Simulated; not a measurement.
MgTe under load (space group P6_3mc), PBEsol with spin-orbit coupling, rigid bands. Condition of this run: uniaxial stress zz = 2 GPa (compression positive) (the target of the relaxation). Band gap 1.92 eV, N_c = 5.45e18 cm⁻³ and N_v = 1.01e19 cm⁻³ at 300 K, conductivity masses along z (a = (4.66, 0.00, 0.00) Å; b = (-2.33, 4.03, 0.00) Å; c = (0.00, 0.00, 6.94) Å) of 0.677 mₑ (electrons) and 0.213 mₑ (holes). Take k_BT = 0.02585 eV.

What thermal injection velocity √(2k_BT/πm) limits a ballistic channel along the direction named?

6.54e6 cm/s for electrons and 1.17e7 cm/s for holes, a ratio of √(m_h/m_e) = 0.561, for dilute carriers.

A film of it is 5 nm thick, with its normal along the direction named. Estimate the confinement energies in an infinite well.

ħ²π²/(2m t²) = 0.376 eV·nm²/(m/mₑ × t²) gives 22.2 meV for electrons and 70.6 meV for holes, so the gap would widen to about 2.01 eV. Finite barriers and nonparabolic bands lower this, and with several valleys or bands the heaviest mass along the normal sets the lowest level, not this average.

What built-in voltage has an abrupt junction with N_A = 1e17 and N_D = 1e17 cm⁻³, all dopants ionised?

V_bi = E_g/e − (k_BT/e) ln(N_c N_v/(N_A N_D)) = 1.92 − 0.02585 × 8.61 = 1.70 V, for the computed gap.

Rigid bands with the computed gap; masses take one relaxation time for all states.
